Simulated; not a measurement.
Structure of alpha quartz, Al on a Si site (periodic cell): The frame is taken from a snapshot of dynamics held at 300 K (mean kinetic temperature of the stretch 297 K), run with the CHGNet potential and a short-range wall. The name is that of the starting crystal, which the dynamics can distort; the cell is held at a set size, which can lie a per cent or two off the relaxed lattice, and any defect was built in by hand and is neutral. The stretch lasted under a few ps.

```
CELL_PARAMETERS angstrom
     10.01637     0.00000     0.00000
      0.00000     8.67443     0.00000
      0.00000     0.00000    10.99062
ATOMIC_POSITIONS crystal
  Si 0.39164 0.24461 0.17949
  Si 0.14042 0.27264 0.99672
  Si 0.24693 0.00072 0.33923
  O  0.03032 0.20167 0.09119
  O  0.07964 0.40750 0.43031
  O  0.35485 0.07894 0.24375
  O  0.28280 0.29214 0.07343
  O  0.13551 0.11437 0.39669
  O  0.40004 0.36655 0.28680
  Si 0.13563 0.73910 0.16317
  Si 0.37640 0.74774 0.98512
  Si 0.48727 0.50699 0.34671
  O  0.25721 0.68636 0.08171
  O  0.32369 0.91260 0.44386
  O  0.08747 0.58448 0.24419
  O  0.01287 0.81228 0.07934
  O  0.38273 0.63133 0.39372
  O  0.16668 0.87922 0.25414
  Si 0.37604 0.22826 0.66652
  Si 0.11842 0.25154 0.50377
  Si 0.23043 0.99624 0.82845
  O  0.00830 0.19712 0.60524
  O  0.11676 0.43707 0.92803
  O  0.33891 0.05593 0.73018
  O  0.25773 0.28326 0.57898
  O  0.15016 0.13405 0.89632
  O  0.37826 0.35020 0.77945
  Si 0.12541 0.74268 0.66551
  Si 0.37699 0.75548 0.51302
  Si 0.48947 0.48814 0.82525
  O  0.28036 0.70573 0.62064
  O  0.31630 0.91375 0.93939
  O  0.06581 0.58351 0.71527
  O  0.04172 0.79423 0.53810
  O  0.40303 0.62458 0.88286
  O  0.12253 0.88318 0.76193
  Si 0.88132 0.24100 0.14760
  Si 0.62229 0.25446 0.99625
  Si 0.74931 0.01648 0.32556
  O  0.53881 0.22535 0.11940
  O  0.59136 0.43224 0.44300
  O  0.85281 0.09040 0.22676
  O  0.77144 0.29637 0.04742
  O  0.66223 0.14562 0.39627
  O  0.90142 0.39209 0.23726
  Si 0.62421 0.74340 0.16878
  Si 0.88052 0.77740 0.00206
  Si 0.98446 0.49375 0.33481
  O  0.75803 0.71562 0.08941
  O  0.82751 0.91470 0.43034
  O  0.57934 0.58869 0.23955
  O  0.50875 0.78663 0.06499
  O  0.88854 0.62272 0.39549
  O  0.64384 0.91009 0.24181
  Si 0.87187 0.24837 0.67849
  Si 0.63448 0.27361 0.50351
  Si 0.72838 0.99216 0.83193
  O  0.51821 0.20979 0.60064
  O  0.56312 0.41645 0.94385
  O  0.81415 0.07997 0.72568
  O  0.76328 0.32919 0.58049
  O  0.62965 0.12074 0.89915
  O  0.90247 0.35517 0.79559
  Al 0.63957 0.71925 0.66981
  Si 0.88779 0.76252 0.49897
  Si 0.99736 0.50056 0.83557
  O  0.79910 0.70944 0.60806
  O  0.84044 0.93729 0.93318
  O  0.58139 0.55140 0.72120
  O  0.52215 0.77196 0.56278
  O  0.91783 0.63611 0.90849
  O  0.63827 0.84761 0.78681
```

Method: PBE, scalar-relativistic without spin-orbit coupling (plane waves to 420 eV, PAW). Sampling: a 2×2×2 Γ-centred mesh; Fermi-Dirac width 0.02 eV; collinear spin, started from a total moment of 1 μB (at the end a net moment of 1.0 μB).

Problem. What static pressure (without the ions' kinetic part) does the frame have on this sampling and cutoff?

Solution. 0.49 GPa

Problem. Which atoms bear the largest forces, and how large is the r.m.s. force component?

Solution. Si29 (2.73 eV/Å along [-0.05, 0.11, -0.99]), Si11 (2.70 eV/Å along [-0.28, 0.51, 0.82]), Si30 (2.57 eV/Å along [-0.59, -0.80, 0.12]), O61 (2.42 eV/Å along [0.72, -0.43, 0.54]), Si28 (2.28 eV/Å along [0.12, 0.16, -0.98]), Si10 (2.21 eV/Å along [-0.90, -0.19, 0.39]), Si19 (2.17 eV/Å along [-0.10, -0.57, 0.82]), Si38 (2.11 eV/Å along [0.21, 0.83, 0.51]). The r.m.s. component is 0.89 eV/Å.
